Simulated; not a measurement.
## Several settings converged on the (100) slab of LuCl3 (cut from a parent of space group no. 194; 8 atoms in the cell)

```
CELL_PARAMETERS angstrom
      9.41660     0.00000     0.00000
      0.00000     3.45521     0.00000
      0.00000     0.00000    18.63372
ATOMIC_POSITIONS crystal
  Lu 0.50000 0.25000 0.57294
  Lu 0.00000 0.75000 0.42706
  Cl 0.32385 0.75000 0.62434
  Cl 0.17615 0.25000 0.37566
  Cl 0.00000 0.25000 0.52985
  Cl 0.50000 0.75000 0.47015
  Cl 0.67615 0.75000 0.62434
  Cl 0.82385 0.25000 0.37566
```

Base method: LDA (PW92), default PAW files made with PBE (plane waves).

Base settings: basis.ecutwfc = 420 eV; kpoints.mp_grid.grid = 3 7 1; hamiltonian.xc = lda; hamiltonian.pseudopotentials = {kind: paw} (the program's default PAW files); scf.occupations.method = fermi_dirac; scf.occupations.width = 0.05 eV.

The count of work is k-points × plane waves × bands × iterations; it is no time. Core times come from one kind of shared machine, to one figure; runs under 30 s give none.

**The k-point mesh**

Only quantities that move along the ladder and can be compared are tabulated.

| kpoints.mp_grid.grid | free energy less the last step's (meV/atom) | largest difference of a force vector from the last step's (eV/Å) | gap on the mesh (eV) | count of work / last | core time / last (rough) |
|---|---|---|---|---|---|
| 1 2 1 | 103.25 | 0.111 | 3.571 | 0.057 | – |
| 1 3 1 | 9.65 | 0.038 | 3.576 | 0.050 | – |
| 2 3 1 | 8.30 | 0.035 | 3.577 | 0.10 | – |
| 2 4 1 | 2.27 | 0.003 | 3.583 | 0.17 | – |
| 2 5 1 | 0.56 | 0.000 | 3.596 | 0.15 | – |
| 3 6 1 | 0.16 | 0.000 | 3.580 | 0.20 | – |
| 3 7 1 | 0.05 | 0.000 | 3.581 | 0.20 | – |
| 3 8 1 | 0.02 | 0.000 | 3.586 | 0.25 | – |
| 4 10 1 | 0.00 | 0.000 | 3.580 | 0.45 | 0.5 |
| 4 11 1 | 0.00 | 0.000 | 3.582 | 0.45 | 0.4 |
| 5 13 1 | 0.00 | 0.000 | 3.579 | 0.53 | 0.5 |
| 6 15 1 | 0.00 | 0.000 | 3.581 | 0.80 | 0.8 |
| 7 18 1 | 0.00 | 0.000 | 3.581 | 1.0 | 1 |

Coarsest kpoints.mp_grid.grid that holds the forces within 0.02 eV/Å of the last step, with all finer ones: 2 4 1, at 0.17 of the last step's count of work; the step before is off by 0.035 eV/Å.

Coarsest kpoints.mp_grid.grid that holds the free energy within 2 meV/atom of the last step, with all finer ones: 2 5 1, at 0.15 of the last step's count of work; the step before is off by 2.3 meV/atom.

The gap on the mesh jumps up and down from mesh to mesh; it is no smooth measure of convergence.

**The depth of the slab**

The mesh stays at the base's, so the ladder's end is converged at best in this setting alone.

Only quantities that move along the ladder and can be compared are tabulated.

| atoms | gap on the mesh (eV) | count of work / last | core time / last (rough) |
|---|---|---|---|
| 8 | 3.581 | 0.077 | – |
| 16 | 3.469 | 0.28 | 0.2 |
| 24 | 3.426 | 0.55 | 0.4 |
| 32 | 3.404 | 1.0 | 1 |

Smallest size that holds the gap on the mesh within 0.1 eV of the last step, with all finer ones: 16, at 0.28 of the last step's count of work and about 0.2 of the last step's time; the step before is off by 0.18 eV.

On the base run: the starting cell comes from a database of computed structures, without a prior relaxation at this level. It is a hexagonal packing of LuCl3 chains, not the known ambient phase of LuCl3, which is monoclinic and layered. The slab is cut from that crystal, and its faces are unrelaxed. Its lattice was rescaled by up to half a per cent. Spin-orbit coupling is off. Spin polarisation is off, which suits a closed-shell insulator whose chains the cut leaves whole; a gap of a slab can lie between surface states.

Keys are those of the program.
